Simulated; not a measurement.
## The (000-1) surface of wurtzite CdS, S-terminated, F on every top atom (bottom of the slab: 2 H on 4 bottom sites)

All values below come from PBE (plane waves to 420 eV, PAW).

Set-up: 38 atoms, 14.5 Å thick at the start with caps and adatoms; mesh 3x3x1; 0.025 eV smearing; dipole correction on; 8 atoms held, the rest relaxed; start symmetry kept, larger cells not searched; no spin (no spin-polarised run to compare, though such a face may carry moments), no spin-orbit, no U. The slab shows no gap over 0.04 eV on its mesh. It is one candidate, not shown to be the stable structure of the face.

| Item | Value |
|---|---|
| work function of the top face | 5.41 eV |
| energy released by relaxation | 1.30 eV |
| cost | around 40 core-minutes (rough) |
